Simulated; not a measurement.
## GaAs: alloy series

Take GaAs in the zinc blende structure (space group F-43m, No. 216; a = 5.746 Å) as the base.

The other end (x = 1) is GaN in the zinc blende structure (space group F-43m, No. 216): 11.77 Å³/atom, gap 1.54 eV; this end may not be an ambient phase.

N replaces a fraction x of As; each row is one arrangement (x, atoms in the cell, starting space group or random), fully relaxed.

All numbers come from PBE (plane waves to 420 eV, PAW, no SOC), earlier PAW set.

Notes on the quantities. mixing energy: to 0.01 eV only: unlike meshes or grids; deviation of the volume from the linear: Vegard-type) interpolation.

```csv
change,mixing energy,deviation of the volume from the linear,shortest interatomic distance,density
base,–,–,2.488 Å,5.06 g/cm³
"x(N) = 0.25, 8 atoms, Pmm2",+0.16 eV/atom,-2.5 %,2.005 Å,5.32 g/cm³
"x(N) = 0.25, 8 atoms, P-4m2",+0.20 eV/atom,-2.6 %,2.151 Å,5.32 g/cm³
"x(N) = 0.5, 8 atoms, Pmn2_1",+0.22 eV/atom,-4.8 %,1.981 Å,5.62 g/cm³
"x(N) = 0.5, 8 atoms, P-4m2",+0.27 eV/atom,-4.4 %,2.058 Å,5.59 g/cm³
"x(N) = 0.667, 6 atoms, P3m1",+0.31 eV/atom,-3.0 %,1.956 Å,5.66 g/cm³
"x(N) = 0.75, 8 atoms, Cm",+0.25 eV/atom,-3.2 %,1.957 Å,5.75 g/cm³
"x(N) = 0.75, 8 atoms, P-43m",___,___,___,5.73 g/cm³
```

**Question.** What belongs in the blanks?

**Answer.** 
- x(N) = 0.75, 8 atoms, P-43m, mixing energy: +0.28 eV/atom
- x(N) = 0.75, 8 atoms, P-43m, deviation of the volume from the linear: -2.8 %
- x(N) = 0.75, 8 atoms, P-43m, shortest interatomic distance: 2.048 Å

Each cell is one ordered arrangement of few atoms, which overstates ordering effects compared with a random alloy. Stability against distortions was not tested. The final runs are not spin-polarised. This is not the structure that GaN has at room temperature and ambient pressure. The zero or small gap of Ga4As3N, GaAs, Ga2AsN and Ga3AsN2 can change with the level of theory.

The program is a code for electronic structure.
